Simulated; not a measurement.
We look at the formation energy of BaZrO3 (cubic perovskite, Pm-3m) from the elements. Reaction: Zr (hcp) + Ba (bcc) + 3/2 O2 (gas) → BaZrO3 (cubic perovskite). The sign is products less reactants. The value is per atom of the solid.

BaZrO3 (cubic perovskite, Pm-3m), 5 atoms in the cell, k-point mesh 8×8×8 on the run's own vectors.
```cif
data_BaO3Zr
_chemical_formula_sum 'Ba1 Zr1 O3'
_space_group_name_H-M_alt 'P 1'
_space_group_IT_number 1
_cell_length_a 4.22701
_cell_length_b 4.22701
_cell_length_c 4.22701
_cell_angle_alpha 90.000
_cell_angle_beta 90.000
_cell_angle_gamma 90.000
loop_
_space_group_symop_operation_xyz
  'x, y, z'
loop_
_atom_site_label
_atom_site_type_symbol
_atom_site_fract_x
_atom_site_fract_y
_atom_site_fract_z
_atom_site_occupancy
Ba1 Ba 0.00000 0.00000 0.00000 1
Zr1 Zr 0.50000 0.50000 0.50000 1
O1 O 0.50000 0.00000 0.50000 1
O2 O 0.00000 0.50000 0.50000 1
O3 O 0.50000 0.50000 0.00000 1
```

Zr (hcp, P6₃/mmc), 2 atoms in the cell, k-point mesh 24×24×12 on the run's own vectors. Conventional cell: a = b = 3.231 Å, c = 5.178 Å, α = β = 90.00°, γ = 120.00°.

Ba (bcc, Im-3m), 1 atom in the cell, k-point mesh 18×18×18 on the run's own vectors. Conventional cell: a = b = c = 5.0200 Å, α = β = γ = 90.00°.

An isolated O2 molecule (triplet) in a box of 11 × 11 × 13 Å.

Plane-wave PAW calculations with the program, its PAW set soft_1, cutoff 420 eV, 500 eV for r2SCAN. The structures are at rest with PBE; other levels are single points on them, but for the rows marked own geometry. HSE06 runs on coarser k-point meshes, mended by the PBE difference between the two meshes. Some cells are metallic or hold partly filled levels, where a hybrid on a coarse mesh is less sure. Neutral cells; Fermi-Dirac smearing of at most 0.10 eV in the solids, energies taken to zero width. The lattices are those relaxed with PBE, so at other levels the solids can be strained, which adds to the spread. A dispersion term (D3(BJ), or D4 for r2SCAN) was computed beside these levels and is taken off wherever the name lacks it. Space groups of crystals are read within 0.01 Å. Static lattices, no vibrational contributions. Cells are local rest points, mostly with their start's symmetry. The runs are scalar-relativistic, without spin-orbit coupling.

Problem. Estimate the value that r2SCAN+D4 returns for this input.

Solution. -3.64 eV/atom, for Zr (hcp) + Ba (bcc) + 3/2 O2 (gas) → BaZrO3 (cubic perovskite).

Problem. What do the other levels give, and how wide is the spread?

Solution. 
| Functional | value (eV/atom) | less r2SCAN+D4 |
|---|---|---|
| PBE+D3(BJ) | -3.37 | 0.27 |
| HSE06 | -3.42 | 0.22 |
| HSE06+D3(BJ) | -3.53 | 0.11 |
| r2SCAN (own geometry) | -3.60 | 0.04 |

The levels shown span 0.27 eV/atom, from r2SCAN+D4 (-3.64) to PBE+D3(BJ) (-3.37).
